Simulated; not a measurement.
## K3P: pressure series

The parent structure is K₃P (space group P6_3/mmc, No. 194; a = 5.675 Å, c = 10.034 Å).

Cell and atoms are relaxed at each pressure.

Levels (PAW): r2SCAN (500 eV, scalar-relativistic without spin-orbit coupling); HSE06 (420 eV, no spin-orbit coupling).

Band gaps by level, all at the geometries relaxed with r2SCAN:

```json
[
 {"case": "base", "r2SCAN": "0.61 eV", "HSE06": "0.84 eV"},
 {"case": "pressure −2 GPa", "r2SCAN": "0.33 eV", "HSE06": "0.46 eV"},
 {"case": "pressure −1 GPa", "r2SCAN": "0.50 eV", "HSE06": "0.69 eV"},
 {"case": "pressure 0.9 GPa", "r2SCAN": "0.69 eV", "HSE06": "0.94 eV"},
 {"case": "pressure 2.1 GPa", "r2SCAN": "0.77 eV", "HSE06": "1.05 eV"},
 {"case": "pressure 4.5 GPa", "r2SCAN": "0.88 eV", "HSE06": "1.22 eV"},
 {"case": "pressure 15 GPa", "r2SCAN": "1.10 eV", "HSE06": "1.55 eV"},
 {"case": "pressure 22.5 GPa", "r2SCAN": "1.13 eV", "HSE06": "1.64 eV"}
]
```

Single points use the geometry relaxed with r2SCAN. The hybrid gap comes from the SCF mesh plus the semilocal run's edge points and a few special points and is an upper bound. Load acts through the strain it causes; cell and atoms are relaxed under it. Stability against distortions was not tested. No other phases were tried under pressure.
